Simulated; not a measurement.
We consider 1T (CdI2-type) VI2, described by PBEsol-D3(BJ) (PAW).

Numerical settings: plane-wave cutoff 520 eV, 12×12×6 k mesh (along the axes of the cell as run), Fermi–Dirac smearing 0.01 eV, ferromagnetic order (the cell holds one V, so antiferromagnetic order, which real VI2 takes at low temperature, cannot form), scalar-relativistic PAW data made under PBE.

Cell (relaxed at this level):

```xyz
3
Lattice="3.9746 0.0000 0.0000 -1.9873 3.4421 0.0000 0.0000 0.0000 6.1968" Properties=species:S:1:pos:R:3 pbc="T T T"
V      0.0000     0.0000     0.0000
I      0.0000     2.2947     1.5360
I      1.9873     1.1474     4.6608
```

Task: Estimate the bulk modulus, band gap, smallest direct gap on the k points sampled and Γ–Γ gap that the calculation returns.

Result: 
- bulk modulus: 29.6 GPa
- band gap: 0.71 eV
- smallest direct gap on the k points sampled: 0.81 eV
- Γ–Γ gap: 2.01 eV

Note: the magnetic order was assumed, not searched for or taken from measurement; the relaxation could not lower the start's symmetry, so the cell can be a saddle point above a distorted one; the bulk modulus comes from volumes at which shape and atoms were relaxed.

Spin–orbit coupling is not included; with these elements it can move the gap by several tenths of an eV or more.

Static lattice: no zero-point or thermal effects.

It cost roughly 27 core-minutes of CPU time.
